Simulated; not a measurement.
**Surface energy of the Y(0001) slab, the mean of its two faces: levels of theory**

Consider the surface energy of the Y(0001) slab, the mean of its two faces. Reaction: 9 Y (hcp) → cell A.

A: a slab of Y (hcp, P6₃/mmc) cut along (0001), 9 atoms, hexagonal cell of 3.65 Å (11.6 Å²), symmetry P-6m2, 22.7 Å thick under 16 Å of vacuum, in-plane vectors held at the crystal's; planes from bottom to top: Y × 9; all atoms within 0.5 Å of the crystal's sites, so no reconstruction; spin state with PBE: run without spin.

The program with PAW potentials; structures come from PBE relaxations, nuclei static, no net charge. The program runs with its PAW set soft_1. Other levels take these structures. The lattices are those relaxed with PBE, so at other levels the solids can be strained, which adds to the spread. A dispersion term (D3(BJ), or D4 for r2SCAN) was computed beside these levels and is taken off wherever the name lacks it.

| Functional | value (J/m²) |
|---|---|
| PBE | 1.00 |
| PBE+D3(BJ) | ? |
| LDA | 1.12 |
| PBEsol | 1.09 |
| RPBE | 0.93 |
| r2SCAN+D4 | 1.15 |

Fill in the missing entries.


- PBE+D3(BJ), value (J/m²): 1.22

The levels span 0.29 J/m², from RPBE (0.93) to PBE+D3(BJ) (1.22).

Rough cost of one single point on cell A, against PBEsol's on the same shared machine and with each level's own mesh and cutoff: r2SCAN about 3 times.
